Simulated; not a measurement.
An input (plane-wave PAW DFT at the PBEsol level (420 eV), no SOC, earlier PAW set):

Input:
```yaml
crystal:
  lattice:
    - [5.4197088439, -1.6292847233, 0]
    - [5.4197088439, 1.6292847233, 0]
    - [-0.9919877356, 0, 5.5706951769]
  atoms:
    - { symbol: N, position: [0.868759595, 0.868759595, 0.6326315408] }
    - { symbol: N, position: [0.3726472441, 0.3726472441, 0.115595409] }
    - { symbol: N, position: [0.6273527559, 0.6273527559, 0.884404591] }
    - { symbol: N, position: [0.131240405, 0.131240405, 0.3673684592] }
    - { symbol: Zr, position: [0.7510054365, 0.7510054365, 0.2480513631] }
    - { symbol: Zr, position: [0.2489945635, 0.2489945635, 0.7519486369] }
    - { symbol: Y, position: [0.5, 0.5, 0.5] }
    - { symbol: Zr, position: [0, 0, 0] }
basis: { ecutwfc: 420, ecutrho_ratio: 4, xc_grid: 2, fft_grid_basis: typed }
kpoints: { mp_grid: { grid: [14, 14, 8] } }
hamiltonian:
  xc: pbesol
  dispersion: none
  pseudopotentials: { paw: { folder: ./paw }, kind: paw }
scf: { occupations: { method: fermi_dirac, width: 0.05 }, convergence: { dr2_threshold: 0.0000000008 } }
output: { forces: true, stress: true }
checkpoint: { write: state.ck, write_every: 1000 }
```

Problem. Which symmetry and how many k-points will the program report, and about how many plane waves at Γ?

Solution. Space group C2/m (ITA 12) with 4 operations, k-points 429 of 1568, and 1961 plane waves at Γ.

Each cell is one ordered arrangement of few atoms, which overstates ordering effects compared with a random alloy. Stability against distortions was not tested. All final runs are without spin polarisation. An odd electron count without spin: YZr3N4. The cell was made from ZrN by this change: x(Y) = 0.25, 8 atoms, C2/m.
